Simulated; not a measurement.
Relaxation of the atoms of InN (P6_3mc, 4 atoms in the cell) at several settings

```xyz
4
Lattice="3.5506 0.0000 0.0000 -1.7753 3.0749 0.0000 0.0000 0.0000 5.7326" Properties=species:S:1:pos:R:3 pbc="T T T"
In     1.7753     1.0250     2.8690
In     0.0000     2.0500     0.0028
N      1.7753     1.0250     5.0419
N      0.0000     2.0500     2.1756
```

Base: the program with PBE. Its settings: basis.ecutwfc = 420 eV; kpoints.mp_grid.grid = 11 11 6; hamiltonian.xc = pbe; hamiltonian.pseudopotentials = {kind: paw} (the program's default PAW files); scf.occupations.method = fermi_dirac; scf.occupations.width = 0.05 eV. Starting volume 15.65 Å³ per atom.

Each line gives the change from the base single point and the result:

- atoms moved at random; relax: default → atoms; relax.f_tol: default → 0.03 eV/Å: pressure 3.41 GPa; largest force (vector length) 0.005 eV/Å; relaxation steps 4; free energy against the base single point 0.0 meV/atom.
- atoms moved at random; relax: default → atoms; relax.f_tol: default → 0.005 eV/Å: pressure 3.41 GPa; largest force (vector length) 0.005 eV/Å; relaxation steps 4; free energy against the base single point 0.0 meV/atom.

The starting cell comes from a database of computed structures (which also holds hypothetical and non-ambient phases and stackings), without a prior relaxation at this level. The program's pressure includes its estimate of the finite-basis (Pulay) stress. The run gives no clean gap (levels at the Fermi energy touch, overlap or are partly filled at this smearing), which alone does not show that the compound is a metal.

Left out of this page: 1 run of the series outside the window shown, repeating another row's setting, or not comparable.

Keys are those of the program.
